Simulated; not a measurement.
# Ti on a Mg site (surface) in a 3x3 cell of the 1x1 (100) surface of rock-salt MgO (cut with top plane Mg + O)

Host crystal: rock-salt MgO, with a band gap (PBE, scalar-relativistic without spin-orbit coupling).

Calculation: PBE (plane waves to 420 eV, PAW).

Model: 72-atom slab, 6.4 Å thick at the start (thin: gaps and levels are the slab's own), 2x2x1 mesh, Fermi-Dirac 0.01 eV, dipole correction, 18 atoms held, the rest relaxed; start symmetry kept, larger cells not searched; spin-polarised, ending with about 1.5 μB a cell, a value that depends on the mesh; orders that need a larger cell were not tried, no spin-orbit, no U. The slab shows no gap over 0.04 eV on its mesh.

| Quantity | Value |
|---|---|
| formation energy against hcp Mg, hcp Ti | 1.70 eV |
| change of the step from the bottom to the top vacuum level, against the clean slab | 0.079 eV |
| energy released by relaxation | 0.099 eV |
| largest move of a host atom | 0.09 Å |
